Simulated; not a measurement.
Start of a relaxation of (CdS)6/(ScAs)6 rock salt (001) superlattice on BaO (CdS and ScAs held in this type, which need not be the stable form):

```
CELL_PARAMETERS angstrom
      3.94120     0.00000     0.00000
      0.00000     3.94120     0.00000
      0.00000     0.00000    32.32756
ATOMIC_POSITIONS crystal
  Cd 0.00000 0.00000 0.00000
  S  0.50000 0.50000 0.00000
  Cd 0.50000 0.50000 0.08359
  S  0.00000 0.00000 0.08359
  Cd 0.00000 0.00000 0.16719
  S  0.50000 0.50000 0.16719
  Cd 0.50000 0.50000 0.25078
  S  0.00000 0.00000 0.25078
  Cd 0.00000 0.00000 0.33438
  S  0.50000 0.50000 0.33438
  Cd 0.50000 0.50000 0.41797
  S  0.00000 0.00000 0.41797
  Sc 0.00000 0.00000 0.50131
  As 0.50000 0.50000 0.50131
  Sc 0.50000 0.50000 0.58438
  As 0.00000 0.00000 0.58438
  Sc 0.00000 0.00000 0.66745
  As 0.50000 0.50000 0.66745
  Sc 0.50000 0.50000 0.75052
  As 0.00000 0.00000 0.75052
  Sc 0.00000 0.00000 0.83359
  As 0.50000 0.50000 0.83359
  Sc 0.50000 0.50000 0.91667
  As 0.00000 0.00000 0.91667
```

Method: PBE (plane waves to 420 eV, PAW). Spin–orbit coupling is left out. Its k-point mesh 9×9×1, Fermi–Dirac width 0.05 eV.

Held fixed: cell quantities a, b, angles; free forces relaxed under 0.02 eV/Å.

Task: What does it relax into, and how much energy is released?

Result: The energy falls by 0.072 eV, and the end has space group P4/nmm, which the start had and the run cannot lower.

```
CELL_PARAMETERS angstrom
      3.94120     0.00000     0.00000
      0.00000     3.94120     0.00000
      0.00000     0.00000    32.73546
ATOMIC_POSITIONS crystal
  Cd 0.00000 0.00000 0.00146
  S  0.50000 0.50000 0.00060
  Cd 0.50000 0.50000 0.08470
  S  0.00000 0.00000 0.08380
  Cd 0.00000 0.00000 0.16749
  S  0.50000 0.50000 0.16732
  Cd 0.50000 0.50000 0.25049
  S  0.00000 0.00000 0.25065
  Cd 0.00000 0.00000 0.33327
  S  0.50000 0.50000 0.33417
  Cd 0.50000 0.50000 0.41651
  S  0.00000 0.00000 0.41738
  Sc 0.00000 0.00000 0.49906
  As 0.50000 0.50000 0.50101
  Sc 0.50000 0.50000 0.58431
  As 0.00000 0.00000 0.58349
  Sc 0.00000 0.00000 0.66705
  As 0.50000 0.50000 0.66748
  Sc 0.50000 0.50000 0.75092
  As 0.00000 0.00000 0.75049
  Sc 0.00000 0.00000 0.83366
  As 0.50000 0.50000 0.83448
  Sc 0.50000 0.50000 0.91892
  As 0.00000 0.00000 0.91696
```
